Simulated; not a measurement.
Step by step: surface energy of the Tl(0001) slab, the mean of its two faces

We look at the surface energy of the Tl(0001) slab, the mean of its two faces. Reaction: 9 Tl (hcp) → cell A.

A: a slab of Tl (hcp, P6₃/mmc) cut along (0001), 9 atoms, hexagonal cell of 3.59 Å (11.2 Å²), symmetry P-6m2 within 0.02 Å, 22.4 Å thick under 16 Å of vacuum, in-plane vectors held at the crystal's; planes from bottom to top: Tl × 9; all atoms within 0.5 Å of the crystal's sites, in a cell too small to show a reconstruction; spin state with PBE: run without spin.

Setting: static, neutral cells (PAW) whose structures rest at the PBE level. The program runs with its default PAW set. Other levels take these structures. The lattices are those relaxed with PBE, so at other levels the solids can be strained. A dispersion term (D3(BJ), or D4 for r2SCAN) was computed beside these levels and is taken off wherever the name lacks it. The runs are scalar-relativistic, without spin-orbit coupling.

Total energies of the cells in eV, at zero smearing width. They compare only within one column; the weights balance every element.

```csv
cell,atoms,weight,r2SCAN
A: Tl(0001) slab,9,+1,-103126.73872
Tl (hcp),2,−9/2,-22917.15869
```

r2SCAN: (-103126.73872) − 9/2 × (-22917.15869) = 0.4754 eV; dividing by 2 × 11.151 Å² and converting at 16.022 J/m² per eV/Å² gives 0.34 J/m².
